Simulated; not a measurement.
For CsCl-type TiCo, rVV10 (plane waves, PAW) gives:

```
Quantity                        Value
---------------------  --------------
lattice constant a            2.983 Å
enthalpy of formation  -0.395 eV/atom
```

Task: What does HSE06 (plane waves, PAW) give for the same quantities?

Result: 
- lattice constant a: 2.938 Å (decreases by 1.5 %)
- formation enthalpy: -0.097 eV/atom (moves by +0.298 eV/atom)

For comparison: lattice constant a 2.995 Å (measured, room temperature, not corrected to a static lattice; as tabulated in Yamada et al. (2019), arXiv:1910.09660); formation enthalpy -0.428 ± 0.009 eV/atom (measured, 298 K, copied from a table, unchecked, no zero-point or thermal correction; as tabulated in Wang et al. (2021), doi:10.1038/s41598-021-94550-5).

Changes are worked out from the printed values.

Unless a cell is named, each level is at its own relaxed cell (rVV10 13.27, HSE06 12.68 Å³/atom). Formation enthalpies are static-lattice values against hcp Ti and hcp Co; for HSE06, hcp Co is a single-point run at a cell not relaxed with HSE06.

The crystal itself was run without spin with rVV10, HSE06; a magnetic state was not tried in these runs.

Caveats: exact exchange on metals is sensitive to the k mesh and can open a false gap (HSE06). The program's density-functional and Hartree–Fock values are scalar-relativistic unless marked +SOC, with PAW data made under PBE.
